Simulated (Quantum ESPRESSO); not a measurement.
Worked example: self-consistent single point of Al2ZnO4 (Fd-3m, 14 atoms in the cell) in Quantum ESPRESSO.

Level of theory: BLYP, PseudoDojo standard norm-conserving (PBE) pseudopotentials (plane waves; Quantum ESPRESSO 7.5).

```xyz
14
Lattice="0.0000 3.9779 3.9779 3.9779 0.0000 3.9779 3.9779 3.9779 0.0000" Properties=species:S:1:pos:R:3 pbc="T T T"
Al     4.9723     4.9723     4.9723
Al     4.9723     2.9834     2.9834
Al     2.9834     2.9834     4.9723
Al     2.9834     4.9723     2.9834
Zn     1.9889     1.9889     1.9889
Zn     0.0000     0.0000     0.0000
O      4.8587     3.0971     4.8587
O      6.8476     6.8476     6.8476
O      3.0971     4.8587     4.8587
O      5.0860     5.0860     6.8476
O      4.8587     4.8587     3.0971
O      6.8476     5.0860     5.0860
O      3.0971     3.0971     3.0971
O      5.0860     6.8476     5.0860
```

Reference input (self-consistent single point, DFT, PBE, plane waves, PseudoDojo standard norm-conserving (PBE) pseudopotentials): ecutwfc = 85 Ry; occupations = fixed; potentials = {Al: Al.upf, Zn: Zn.upf, O: O.upf}; K_POINTS = automatic 4 4 4 0 0 0; nbnd = 58; conv_thr = 1e-10 Ry. This run's input differs from it in these lines:

```diff
@@ -14,2 +14,3 @@
     nbnd = 58
+    input_dft = 'blyp'
 /
```

Log, with long lists cut:

```
     Self-consistent Calculation

     iteration #  1     ecut=    85.00 Ry     beta= 0.70

     total energy              =   -1118.24592448 Ry
     estimated scf accuracy    <       3.51319512 Ry

     iteration #  2     ecut=    85.00 Ry     beta= 0.70

     total energy              =   -1119.27548254 Ry
     estimated scf accuracy    <       2.49979513 Ry

     iteration #  3     ecut=    85.00 Ry     beta= 0.70

     total energy              =   -1119.75662558 Ry
     estimated scf accuracy    <       0.02495061 Ry

   [... 6 blocks of this kind left out ...]

     iteration # 10     ecut=    85.00 Ry     beta= 0.70

     total energy              =   -1119.77092000 Ry
     estimated scf accuracy    <          4.6E-09 Ry

     iteration # 11     ecut=    85.00 Ry     beta= 0.70
     End of self-consistent calculation

     highest occupied, lowest unoccupied level (ev):     9.5097   14.1791

!    total energy              =   -1119.77092000 Ry
     estimated scf accuracy    <          2.5E-11 Ry

     convergence has been achieved in  11 iterations

     Forces acting on atoms (cartesian axes, Ry/au):

     atom    1 type  1   force =     0.00000000   -0.00000000    0.00000000
     atom    2 type  1   force =    -0.00000000    0.00000000    0.00000000
     atom    3 type  1   force =    -0.00000000    0.00000000    0.00000000
     atom    4 type  1   force =     0.00000000   -0.00000000   -0.00000000
     atom    5 type  2   force =     0.00000000    0.00000000    0.00000000
     atom    6 type  2   force =     0.00000000    0.00000000   -0.00000000
   [... lines left out ...]

     Total force =     0.038120     Total SCF correction =     0.000010

          total   stress  (Ry/bohr**3)                   (kbar)     P=      233.40
   0.00158665   0.00000000   0.00000000          233.40        0.00        0.00
   0.00000000   0.00158665   0.00000000            0.00      233.40        0.00
   0.00000000   0.00000000   0.00158665            0.00        0.00      233.40

   JOB DONE.
```

The run converged in 11 iterations. Against the reference run the pressure goes from 17.19 to 23.34 GPa, the largest force hardly changes (0.342 to 0.347 eV/Å) and the gap on the mesh goes from 4.514 to 4.669 eV.

The starting cell comes from a database of computed structures (which also holds hypothetical and non-ambient phases and stackings), without a prior relaxation at this level. Its lattice was rescaled by a random factor within 2.5 % of one. With a pressure of about 23 GPa the cell is away from its equilibrium volume at this level.

Cost on one core of a shared machine: roughly 70 s.
